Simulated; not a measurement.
Consider ZrO₂ in the fluorite structure (space group Fm-3m, No. 225; a = 5.089 Å).

Structures relaxed with r2SCAN, PAW, 500 eV (without spin-orbit coupling).

Base:

Simulated powder pattern, Mo Kα, λ = 0.71073 Å (kinematic, ideal powder, no thermal factors, no anomalous dispersion; the 14 strongest lines at most, above 2 %, up to 2θ = 40°):

```
2θ (°)  I/Imax (%)    hkl
------  ----------  -----
13.89          100  (111)
16.06           21  (200)
22.78           69  (220)
26.78           49  (311)
28.00          7.4  (222)
32.44           11  (400)
35.44           20  (331)
36.39           11  (420)
```

Modification: hydrostatic tension (pressure −2 GPa).

Task: How do the reflections move or split?

Result: 
Simulated powder pattern, Mo Kα, λ = 0.71073 Å (kinematic, ideal powder, no thermal factors, no anomalous dispersion; the 14 strongest lines at most, above 2 %, up to 2θ = 40°):

| 2θ (°) | I/Imax (%) | hkl |
|---|---|---|
| 13.86 | 100 | (111) |
| 16.01 | 21 | (200) |
| 22.72 | 69 | (220) |
| 26.71 | 49 | (311) |
| 27.92 | 7.4 | (222) |
| 32.35 | 11 | (400) |
| 35.34 | 20 | (331) |
| 36.29 | 11 | (420) |
| 39.90 | 21 | (422) |

All lines shift to slightly lower angles and none splits. (422) is not a new reflection: in the base it lies just above the 40° limit of the list.

The indices refer to the base's conventional cell; one index is shown for lines that coincide.

Load acts through the strain it causes; cell and atoms are relaxed under it. Stability against distortions was not tested. This is not the structure that ZrO2 has at room temperature and ambient pressure.
